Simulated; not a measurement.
Consider AlN in the wurtzite structure (space group P6_3mc, No. 186; a = 3.1066 Å, c = 4.9780 Å). Axes: x lies along a and z along c of the hexagonal cell.

Calculations: Kohn–Sham DFT with the r2SCAN functional, run with PAW and 500 eV plane waves, scalar-relativistic without spin-orbit coupling, earlier PAW set.

For the base:

Band gap: 4.87 eV
Electron mass: 0.30, 0.31, 0.31 mₑ (at Γ)
Width of the top valence band: 2.41 eV

It is then changed as follows: tensile biaxial strain of 2.36 % in the plane normal to [001], as in epitaxy on a mismatched substrate; the out-of-plane cell vector and the atoms relax.

Problem. Predict the new band gap, electron mass and width of the top valence band.

Solution. The band gap decreases by 0.50 eV, from 4.87 eV to 4.37 eV; the electron mass (principal values) becomes 0.29 mₑ (at Γ) (base: 0.30, 0.31, 0.31 mₑ (at Γ)); the width of the top valence band goes up by 0.12 eV to 2.53 eV.

Masses are band curvatures over ±0.01 Å⁻¹ around the edge. One number stands for values within 4 % of each other. No phonon test of stability was made.
